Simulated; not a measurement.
Subject: the energy of configuration A over configuration B. The value is E(A) − E(B).

Cell A: a slab of Si (diamond, Fd-3m) cut along (100), 59 atoms, rectangular cell of 11.50 × 7.67 Å (88.2 Å²), symmetry P1 within 0.02 Å, 11.2 Å thick under 16 Å of vacuum, in-plane vectors held at the crystal's; planes from bottom to top: H6 | Si6H6 | Si6 × 5 | H5 | TiHCl2 | Cl2, its two faces unlike (dipole correction applied); added, foreign or displaced atoms, above the top plane and below the bottom plane and within the planes: two times SiH bound through Si to 3 Si at 2.35–2.40 Å; SiH bound through Si to 3 Si at 2.34–2.41 Å; ten times H bound to 1 Si at 1.50 Å; H bound to 1 Si at 1.49 Å; three times H bound to 1 Si at 1.51 Å; TiCl3 bound through Ti to 1 Si at 2.54 Å and others; spin state with PBE: run without spin, k-point mesh 2×3×1.
```
CELL_PARAMETERS angstrom
     11.50062     0.00000     0.00000
      0.00000     7.66708     0.00000
      0.00000     0.00000    26.84526
ATOMIC_POSITIONS crystal
  Si 0.00061 0.97229 0.33013
  Si 0.33380 0.97287 0.33014
  Si 0.66696 0.97278 0.33023
  Si 0.99935 0.48143 0.33108
  Si 0.33347 0.48161 0.33116
  Si 0.66715 0.48159 0.33125
  Si 0.16716 0.02025 0.37802
  Si 0.50030 0.02013 0.37810
  Si 0.83388 0.01870 0.37805
  Si 0.16627 0.53321 0.37816
  Si 0.50034 0.53305 0.37843
  Si 0.83336 0.53222 0.37894
  Si 0.16661 0.27625 0.42488
  Si 0.50045 0.27580 0.42505
  Si 0.83414 0.27388 0.42516
  Si 0.16646 0.77625 0.43205
  Si 0.50031 0.77640 0.43222
  Si 0.83359 0.77604 0.43260
  Si 0.00065 0.26831 0.47430
  Si 0.33350 0.27089 0.47384
  Si 0.66713 0.26607 0.47401
  Si 0.00046 0.76994 0.48429
  Si 0.33334 0.77077 0.48377
  Si 0.66646 0.76915 0.48434
  Si 0.00106 0.03288 0.53037
  Si 0.33209 0.03490 0.52907
  Si 0.66556 0.03210 0.53058
  Si 0.00083 0.50549 0.52952
  Si 0.33277 0.50734 0.52958
  Si 0.66772 0.50319 0.52891
  Si 0.16757 0.11432 0.57559
  Si 0.49758 0.11419 0.57471
  Si 0.83323 0.11493 0.57450
  Si 0.16691 0.42746 0.57534
  Si 0.50026 0.42825 0.57491
  Si 0.83423 0.42750 0.57485
  H  0.17051 0.04523 0.62777
  H  0.49246 0.04767 0.62701
  H  0.83217 0.04869 0.62755
  H  0.16668 0.49720 0.62743
  H  0.83405 0.49506 0.62708
  H  0.00013 0.05200 0.27928
  H  0.00153 0.77918 0.32108
  H  0.33396 0.05248 0.27927
  H  0.33381 0.77971 0.32114
  H  0.66715 0.05252 0.27939
  H  0.66637 0.77966 0.32119
  H  0.99817 0.54124 0.27803
  H  0.99926 0.28521 0.32830
  H  0.33390 0.54112 0.27808
  H  0.33346 0.28539 0.32845
  H  0.66803 0.54152 0.27821
  H  0.66704 0.28540 0.32842
  Ti 0.53983 0.52066 0.66404
  Cl 0.64131 0.30304 0.69421
  Cl 0.63753 0.76504 0.65698
  Cl 0.36652 0.55150 0.69583
  H  0.92345 0.89076 0.65064
  Cl 0.99675 0.77243 0.66594
```

Cell B: a slab of Si (diamond, Fd-3m) cut along (100), 59 atoms, rectangular cell of 11.50 × 7.67 Å (88.2 Å²), symmetry Pm within 0.02 Å, 14.2 Å thick under 15 Å of vacuum, in-plane vectors held at the crystal's; planes from bottom to top: H6 | Si6H6 | Si6 × 5 | H6 | TiCl3 | Cl, its two faces unlike (dipole correction applied); added, foreign or displaced atoms, above the top plane and below the bottom plane and within the planes: three times SiH bound through Si to 3 Si at 2.35–2.41 Å; 12 times H bound to 1 Si at 1.50 Å; three times H bound to 1 Si at 1.51 Å; TiCl4 with no bond to the solid, its nearest contact Ti···Si 4.10 Å; spin state with PBE: run without spin, k-point mesh 2×3×1.
```
CELL_PARAMETERS angstrom
     11.50062     0.00000     0.00000
      0.00000     7.66708     0.00000
      0.00000     0.00000    29.25918
ATOMIC_POSITIONS crystal
  Si 0.00004 0.97442 0.30142
  Si 0.33359 0.97453 0.30161
  Si 0.66643 0.97460 0.30158
  Si 0.00003 0.48347 0.30230
  Si 0.33347 0.48349 0.30243
  Si 0.66654 0.48354 0.30238
  Si 0.16666 0.02160 0.34537
  Si 0.50003 0.02187 0.34565
  Si 0.83336 0.02155 0.34535
  Si 0.16665 0.53472 0.34578
  Si 0.50004 0.53469 0.34595
  Si 0.83335 0.53464 0.34576
  Si 0.16660 0.27711 0.38846
  Si 0.50006 0.27740 0.38877
  Si 0.83340 0.27704 0.38844
  Si 0.16659 0.77817 0.39514
  Si 0.50003 0.77811 0.39532
  Si 0.83343 0.77811 0.39512
  Si 0.99999 0.27026 0.43345
  Si 0.33300 0.27024 0.43357
  Si 0.66706 0.27013 0.43359
  Si 0.99999 0.77193 0.44273
  Si 0.33311 0.77194 0.44277
  Si 0.66694 0.77189 0.44277
  Si 0.99999 0.03546 0.48486
  Si 0.33306 0.03525 0.48495
  Si 0.66697 0.03517 0.48498
  Si 0.99999 0.50692 0.48422
  Si 0.33259 0.50714 0.48433
  Si 0.66747 0.50708 0.48433
  Si 0.16650 0.11522 0.52665
  Si 0.50000 0.11376 0.52651
  Si 0.83353 0.11520 0.52668
  Si 0.16619 0.42919 0.52635
  Si 0.50003 0.42747 0.52521
  Si 0.83382 0.42917 0.52638
  H  0.16610 0.04455 0.57452
  H  0.49999 0.04301 0.57431
  H  0.83393 0.04458 0.57456
  H  0.16503 0.50207 0.57396
  H  0.50009 0.50246 0.57261
  H  0.83489 0.50198 0.57399
  H  0.00003 0.05335 0.25467
  H  0.00003 0.78109 0.29340
  H  0.33392 0.05318 0.25483
  H  0.33384 0.78115 0.29366
  H  0.66610 0.05341 0.25481
  H  0.66617 0.78126 0.29358
  H  0.00003 0.54382 0.25367
  H  0.00002 0.28725 0.29958
  H  0.33374 0.54389 0.25380
  H  0.33348 0.28727 0.29969
  H  0.66626 0.54408 0.25377
  H  0.66651 0.28734 0.29961
  Ti 0.49959 0.42468 0.66550
  Cl 0.49920 0.38460 0.73926
  Cl 0.65663 0.29901 0.63905
  Cl 0.49960 0.70687 0.65377
  Cl 0.34289 0.29882 0.63880
```

All numbers come from an electronic-structure code, plane waves with PAW, the program's default PAW set, cutoff 420 eV, 500 eV for r2SCAN. The structures are at rest with PBE+D3(BJ), within the held lattices; other levels are single points on them. HSE06 runs on coarser k-point meshes, mended by the PBE difference between the two meshes. Neutral cells; Fermi-Dirac smearing of at most 0.05 eV in the solids, energies taken to zero width. The lattices are those relaxed with PBE+D3(BJ), so at other levels the solids can be strained, which adds to the spread. Larger cells are relaxed from a start prepared with the learned potential CHGNet, on a coarser mesh till forces fall under 0.03 eV/Å, which some starts already meet. A dispersion term (D3(BJ), or D4 for r2SCAN) was computed beside these levels and is taken off wherever the name lacks it. The PAW files were made for PBE and serve at the other functionals too. Space groups of crystals are read within 0.01 Å. Nuclei at rest; no vibrational terms. No structure search was made; lower ones may exist. Values are for these cell sizes. Cell B has symmetry Pm within 0.02 Å and got no random move, so less symmetric positions, which may lie lower, weren't tried.

Question: What is the computed value (HSE06)?

Answer: 1.35 eV for A less B, so B lies lower.

Question: List the value at the remaining levels and say how far they part.

Answer: 
```tsv
Level	value (eV)	less HSE06
PBE	1.35	0.00
PBE+D3(BJ)	1.05	-0.30
r2SCAN	1.37	0.02
r2SCAN+D4	1.25	-0.10
```

The levels shown span 0.32 eV, from PBE+D3(BJ) (1.05) to r2SCAN (1.37).
